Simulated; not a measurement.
Unnamed-code run on SbAsPd₅ (Fd-3m, 28 atoms in the cell): self-consistent single point.

Level of theory: PBEsol, default PAW files made with PBE (plane waves; the unnamed code).

```
SbAsPd5
1.0
    0.00000     6.27999     6.27999
    6.27999     0.00000     6.27999
    6.27999     6.27999     0.00000
Pd As Sb
20 4 4
Cartesian
  3.45148   6.27999   6.27999
  9.41999   6.59148   9.41999
  9.10850   6.27999   6.27999
  9.41999  12.24850   9.41999
  6.27999   3.45148   6.27999
  9.41999   9.41999   6.59148
  6.27999   9.10850   6.27999
  9.41999   9.41999  12.24850
 12.24850   9.41999   9.41999
  6.27999   6.27999   3.45148
  6.59148   9.41999   9.41999
  6.27999   6.27999   9.10850
  4.28923   4.28923   4.28923
 11.41075   7.42923   7.42923
  8.27075   8.27075   4.28923
  7.42923  11.41075   7.42923
  4.28923   8.27075   8.27075
 11.41075  11.41075  11.41075
  8.27075   4.28923   8.27075
  7.42923   7.42923  11.41075
  7.84999   7.84999   7.84999
  7.84999   4.70999   4.70999
  4.70999   4.70999   7.84999
  4.70999   7.84999   4.70999
  1.57000   1.57000   1.57000
  1.57000   4.70999   4.70999
  4.70999   4.70999   1.57000
  4.70999   1.57000   4.70999
```

Reference input (self-consistent single point, DFT, PBEsol, plane waves, default PAW files made with PBE): kpoints.mp_grid.grid = 3 3 3; hamiltonian.xc = pbesol; hamiltonian.pseudopotentials = {kind: paw} (the program's default PAW files); scf.occupations.method = cold; scf.occupations.width = 0.05 eV. This run's input differs from it in these lines:

Unnamed-code input:
```diff
@@ -37,3 +37,3 @@
   mp_grid:
-    grid: [3, 3, 3]
+    grid: [9, 9, 9]
 hamiltonian:
```

Output (repeated stretches shortened):

```
SCF iter   1: F=—  HF=-183026.286218 eV  |F-HF|=—  |Δ(HF+E_count)|=         —  Δρ=1.14e-2  dr2=7.37e-1  ethr=1.77e-3  ⟨swp⟩=9.5  Hψ=41974  notcnv=2
all-band conjugate gradients don't solve this SCF's bands from here on, since memory is short
preconditioner: auto → LDOS
SCF iter   2: F=—  HF=-183026.268798 eV  |F-HF|=—  |Δ(HF+E_count)|=   1.74e-2  S|Δr|=    0.00e0  Δρ=1.08e-2  dr2=4.90e-1  ethr=1.53e-4  ⟨swp⟩=6.0  Hψ=29188  notcnv=1  defer=6
   [... lines left out ...]
SCF iter   5: F=—  HF=-183026.122404 eV  |F-HF|=—  |Δ(HF+E_count)|=   1.29e-3  S|Δr|=    0.00e0  Δρ=6.55e-5  dr2=2.54e-5  ethr=6.55e-8  ⟨swp⟩=3.5  Hψ=22696  notcnv=0  defer=27
SCF iter   6: F=—  HF=-183026.122393 eV  |F-HF|=—  |Δ(HF+E_count)|=   1.06e-5  S|Δr|=    0.00e0  Δρ=1.22e-5  dr2=6.23e-7  ethr=5.30e-9  ⟨swp⟩=3.5  Hψ=22652  notcnv=0  defer=21
SCF iter   7: F=-183026.122393 eV  HF=-183026.122393 eV  |F-HF|=3.59e-8  |Δ(HF+E_count)|=   4.47e-8  S|Δr|=    0.00e0  Δρ=3.15e-6  dr2=6.02e-8  ethr=1.30e-10  ⟨swp⟩=4.4  Hψ=25880  notcnv=0  defer=14
SCF 1 converged in 7 iterations: F = -183026.122393 eV  dr2 = 6.02e-8
Stability not checked (fill_not_monotonic)
Free energy (F): -183026.122393 eV
Internal energy: -183026.119669 eV  (E = F + TS)
E sigma→0 (E₀):  -183026.121485 eV
Entropy (-TS):   -0.002724 eV (-0.097 meV/atom)
Fermi energy:    15.946268 eV
--- Forces (eV/Å), atoms counted from 1 ---
  atom   1  Pd     0.61254478     0.00000000    -0.00000000
  atom   2  Pd    -0.00000000     0.61254478    -0.00000000
  atom   3  Pd    -0.61254478    -0.00000000    -0.00000000
  atom   4  Pd     0.00000000    -0.61254478    -0.00000000
   [... lines left out ...]
  atom  28  Sb     0.00000000    -0.00000000    -0.00000000
--- Stress (GPa, compression-positive) ---
      -11.001570      -0.000000      -0.000000
        0.000000     -11.001570      -0.000000
       -0.000000      -0.000000     -11.001570
  P = ⅓ Tr σ = -11.0016 GPa (-110.016 kbar)
  The stress holds the Pulay correction. Without it, at fixed plane waves, as pw.x and ABINIT print it: P = -11.0450 GPa
```

The run converged in 7 iterations. Against the reference run the free energy goes down by 5.1 meV/atom, the pressure hardly changes (-11.05 to -11.00 GPa) and the largest force moves little (0.615 to 0.613 eV/Å).

The starting cell comes from a database of published, mostly measured structures (it also holds non-ambient and calculated ones), without a prior relaxation at this level. It seems to lack a Pd site: the centres of the Pd₆ octahedra are empty here, while the mineral isomertieite, Pd₁₁Sb₂As₂, has Pd there. The largest forces pull the surrounding Pd atoms towards these empty sites, so the values hold for this incomplete cell and not for the mineral. Its lattice was rescaled by a random factor within 2.5 % of one. Spin-orbit coupling is off. Spin polarisation is off. With a pressure of about -11 GPa the cell is away from its equilibrium volume at this level. The unnamed code's pressure includes its estimate of the finite-basis (Pulay) stress.

Cost on one core of a shared machine: roughly 9 min.
